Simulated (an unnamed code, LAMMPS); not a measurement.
**Si well of 16 atomic layers along [001] in random Si0.8Ge0.2, 5 % Ge through the well**

Cell 16.58 × 16.58 × 55.01 Å, Si615Ge105, 720 atoms. The Ge contents in the title are nominal: Ge sites were drawn at random, and the well in this cell holds less than 5 %. Prepared with Tersoff's 1989 multicomponent potential (SiCGe.tersoff) (LAMMPS): minimisation. 

That structure was relaxed on with the unnamed code with PBE, support functions at accuracy medium on the grid of 370 eV. Basis: localised support functions (accuracy medium) on a full density matrix. k-points: zone centre alone; occupations: Fermi-Dirac, 0.010 eV; spin polarisation not allowed. Scalar-relativistic, no spin-orbit coupling.

**Question.** What does DFT change in the classical structure?

**Answer.** The energy falls by 0.2 meV an atom over 2 steps; atoms move by 0.009 Å root mean square, 0.02 Å at most. The cell was held fixed in both steps of the preparation, so only the atoms could respond. Force components of some 0.02 eV/Å remain, so this is a short relaxation towards the DFT minimum, not the minimum itself.
| quantity | classical minimum | after DFT steps |
|---|---|---|
| 4-fold atoms (%) | 100.0 | 100.0 |
| spread of bond angles (°) | 0.8 | 0.9 |
